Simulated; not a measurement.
**BeF2 (P3₁21, No. 152): smallest direct gap on the k points sampled by level of theory**

No measured value is used here.

### Question
Put these levels in order of the smallest direct gap on the k points sampled that they give for BeF2 (P3₁21, No. 152), smallest first: BLYP, LDA, r²SCAN.

### Answer
LDA (8.32 eV), BLYP (8.70 eV), r²SCAN (9.46 eV)

Computed values are for a static lattice.  Values are at the measured cell. Cutoffs differ between the levels. The program's density-functional and Hartree–Fock values are scalar-relativistic unless marked +SOC, with PAW data made under PBE.
